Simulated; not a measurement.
**SnS2 (P6₃mc, No. 186; cell taken from a computed entry)**

Level of theory: PBE-D3(BJ) (PAW).

Cell: relaxed at this level.

```
Quantity                         Value
-------------------------  -----------
interlayer binding energy  19.7 meV/Å²
layer repeat distance          5.826 Å
```

Note: a polar monolayer was run without dipole correction; the relaxation could not lower the start's symmetry, so the cell can be a saddle point above a distorted one.

Spin–orbit coupling is not included.

Static lattice: no zero-point or thermal effects.

The result took about 5 core-minutes (a rough figure).
